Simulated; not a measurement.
Take YN in the rock salt structure (space group Fm-3m, No. 225; a = 4.856 Å) as the base. Axes: x, y, z lie along the cube axes.

Computed with plane-wave PAW DFT at the PBEsol level (unnamed code 420 eV), spin-orbit coupling left out.

One thing is altered: the cell is stretched by 3.26 % along x with no lateral relaxation; the atoms relax in the strained cell.

Problem. Predict the stress tensor and what it implies for the stiffness.

Solution. Stress of the strained cell less that of the base (GPa, compression positive):
```
  -9.28    0.00    0.00
   0.00   -2.53    0.00
   0.00    0.00   -2.53
```

Then −Δσ_ii/ε with ε = 0.0326 gives secant stiffness values (nonlinear terms included at this strain): C11 ≈ 285 GPa, C12 ≈ 78 GPa and C13 ≈ 78 GPa.

As a check, the harmonic strain energy −½ V₀ Δσ:ε is 14 meV/atom; the computed energy rise is 14 meV/atom.

Stability against distortions was not tested. The base started in Pnma and relaxed to Fm-3m at this level.
